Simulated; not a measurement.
H2S on the (0001) surface of 4H silicon carbide (outer Si closed by OH, outer C by H; a constructed slab, bottom: C), one in a cell of 33 Å², started at the site 'top H'

Host crystal: 4H silicon carbide, with a band gap (PBE, scalar-relativistic without spin-orbit coupling).

These are PBE with D3(BJ) dispersion (plane waves to 420 eV, PAW) values and carry that method's errors.

Set-up: 47 atoms, 11.4 Å thick at the start with caps and adatoms under the adsorbate (thin: gaps and levels are the slab's own); mesh 4x4x1; 0.01 eV smearing; dipole correction on; 20 atoms held, the rest relaxed; no symmetry held; no spin, no spin-orbit, no U. At the end no host atom lies within bonding distance. In D3-corrected PBE it is, or lies within 0.03 eV of, the lowest of the starts that converged.

```
Property                                                                                                                                                           Value
--------------------------------------------------------------------------------------  --------------------------------------------------------------------------------
adsorption energy against H2S(g)                                                                                                                                -0.31 eV
change of the step from the bottom to the top vacuum level, against the clean slab                                                                               0.66 eV
energy released by relaxation                                                                                                                                    0.86 eV
height of the binding atom over the mean of the host atoms within 0.3 Å of the top one                                                                           2.363 Å
nearest host atoms of the binding atom                                                                                             H at 2.40 Å, O at 3.29 Å, O at 3.35 Å
largest move of a host atom                                                                                                                                       0.62 Å
caution                                                                                 the clean host was not checked against rearrangement in a larger or rattled cell
note                                                                                                     in the relaxation the adsorbate left its starting site by 0.7 Å
cost                                                                                                                              about 16 core-minutes (a rough figure)
```

A negative adsorption energy means that the adsorbate is more stable on the surface than in its reference.
